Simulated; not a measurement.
Starting geometry of a relaxation of a model of amorphous B$_{30}$O$_{45}$, as a machine-learned potential (CHGNet) left it. It is a model cell: composition and starting density were chosen by hand, and all elements were melted together.

```xyz
75
Lattice="9.4177 0.0000 0.0000 0.0000 9.4177 0.0000 0.0000 0.0000 9.4177" Properties=species:S:1:pos:R:3 pbc="T T T"
B      1.1706     0.9679     0.2105
B      2.5537     4.1349     1.2845
B      4.0037     1.7680     8.0402
B      0.7702     9.2323     5.2144
B      7.6067     2.1649     5.9213
B      1.8441     0.7341     7.2602
B      8.0760     8.1973     1.0361
B      4.0080     1.6616     3.9316
B      5.5492     5.8108     1.7323
B      3.1016     9.0193     3.5277
B      1.5141     4.8257     8.3667
B      4.8024     6.4803     8.9609
B      4.4804     7.7523     5.3549
B      1.0891     4.4441     3.4643
B      6.9793     4.0722     0.8300
B      8.7281     2.4026     0.4771
B      0.5481     6.8827     9.4169
B      7.3879     1.1753     8.2588
B      6.3141     5.2033     3.9289
B      6.8815     7.1658     5.4155
B      4.3403     3.1987     6.0190
B      2.0490     8.3204     1.4367
B      4.3630     5.6005     6.7058
B      8.5410     0.0345     3.1726
B      6.4555     1.2794     3.9000
B      1.1552     4.8738     5.9020
B      9.3072     7.0532     5.7876
B      8.1630     3.7453     4.1220
B      4.6240     2.9093     0.7275
B      6.2084     8.5648     8.9555
O      3.9638     6.7924     6.1684
O      4.6603     2.6698     7.2451
O      1.6591     7.2260     0.7068
O      0.0538     0.2431     4.1388
O      1.7723     4.5915     2.2956
O      5.9555     3.1854     0.6540
O      0.6021     5.8306     8.5518
O      5.8324     8.0157     5.2793
O      1.7113     4.3714     7.0631
O      2.9439     0.9639     3.3824
O      1.7015     4.5188     4.6946
O      3.8359     2.4816     4.9857
O      6.7606     5.3797     1.1834
O      8.7621     7.5471     0.0407
O      1.9330     0.1762     0.9875
O      2.6596     8.0742     2.6390
O      0.0680     5.7190     5.9415
O      5.2286     1.4144     3.3316
O      2.2431     4.2436     9.3591
O      8.4452     3.0448     5.2617
O      9.1424     4.2883     3.3559
O      8.0613     7.6472     5.9038
O      3.6588     8.5967     4.6975
O      3.1813     0.8263     7.4935
O      4.5280     5.4702     8.0717
O      4.5088     4.5483     5.8430
O      1.3698     0.7575     5.9813
O      6.6244     1.4879     5.2544
O      0.9379     0.7206     8.2888
O      8.2787     3.6808     0.6168
O      0.6059     2.0839     0.7954
O      7.7909     2.0342     7.2655
O      0.9393     7.8943     5.5324
O      4.1324     1.8621     9.3956
O      7.9122     1.3610     0.0889
O      5.3004     7.6581     8.4861
O      6.7454     8.4575     0.8094
O      5.3953     5.8049     3.0958
O      7.4595     0.8568     3.0741
O      6.8328     5.8550     5.0168
O      8.7451     8.4783     2.2134
O      4.5937     6.3000     0.8985
O      3.7886     3.5789     1.5925
O      6.8425     3.9505     3.6827
O      6.5193     0.1378     8.0512
```

Level of theory: PBE-D3(BJ), scalar-relativistic without spin-orbit coupling (plane waves to 420 eV, PAW). Sampling: the zone centre alone; Fermi-Dirac width 0.02 eV; no spin polarisation. The cell may change its volume, not its shape.

Cut-offs for bonds: B-B 1.97 Å, B-O 1.62 Å, O-O 1.58 Å. Two cations that share two anions don't count as bonded, nor two that share one unless they lie closer than B-B 1.80 Å.

Q: What does the relaxation do?

A: The energy falls by 10 meV/atom in 17 steps, and the largest force component goes from 0.27 to 0.022 eV/Å. The calculation finished and met its thresholds. The volume changes by +4.4 %, to 871.8 Å³ (the energy change holds a step of up to some meV/atom where a fresh plane-wave basis is taken at the new cell). Stress components of up to 2.1 GPa stay. Mean coordination at one set of cut-offs (metal atoms count anions alone where O, N, F or Cl are present): B 3.00 to 3.00, O 2.00 to 2.00.

Q: Which 6 atoms move most, and how (Å, apart from the cell's own change and a common shift)?

A: 
| atom | dx | dy | dz |
|---|---|---|---|
| O54 | -0.23 | 0.63 | -0.63 |
| O42 | 0.48 | 0.67 | -0.30 |
| O35 | 0.53 | -0.31 | 0.53 |
| O34 | -0.51 | -0.50 | 0.32 |
| O52 | -0.31 | -0.53 | 0.41 |
| O37 | 0.56 | 0.47 | 0.03 |
